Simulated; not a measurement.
## CsPbBr3: response to strain

Base system: CsPbBr$_{3}$ in the cubic perovskite structure (space group Pm-3m, No. 221).

```
CELL_PARAMETERS angstrom
      6.00278     0.00000     0.00000
      0.00000     6.00278     0.00000
      0.00000     0.00000     6.00278
ATOMIC_POSITIONS crystal
  Cs 0.00000 0.00000 0.00000
  Pb 0.50000 0.50000 0.50000
  Br 0.50000 0.00000 0.50000
  Br 0.00000 0.50000 0.50000
  Br 0.50000 0.50000 0.00000
```

Cartesian axes are those of the cell as printed.

Strains are applied to the cell and any free atomic positions relax.

Calculations: unnamed code, PBE, PAW, cutoff 420 eV, scalar-relativistic without spin-orbit coupling.

Notes on the quantities. energy relative to the base: free energy F.

```json
[
 {"uniaxial strain ε_zz (%)": "0", "energy relative to the base (meV/atom)": "0.0"},
 {"uniaxial strain ε_zz (%)": "0.6", "energy relative to the base (meV/atom)": "0.2"},
 {"uniaxial strain ε_zz (%)": "1.2", "energy relative to the base (meV/atom)": "?"},
 {"uniaxial strain ε_zz (%)": "1.8", "energy relative to the base (meV/atom)": "1.7"},
 {"uniaxial strain ε_zz (%)": "2.4", "energy relative to the base (meV/atom)": "3.0"},
 {"uniaxial strain ε_zz (%)": "3", "energy relative to the base (meV/atom)": "4.6"}
]
```

Fit ΔE = Aε² + Bε³ (ε in %) to the rows shown and predict the withheld row.

Least squares on the printed values gives A = 0.551 and B = -0.013 meV/atom (largest residual 0.0 meV/atom); this predicts 0.8 meV/atom, and the run gives 0.8 meV/atom, in agreement.

Whether these cells are dynamically stable was not tested. Many cubic perovskites are stable only at high temperature; tilts and polar distortions were not tested. This is not the structure that CsPbBr3 has at room temperature and ambient pressure.
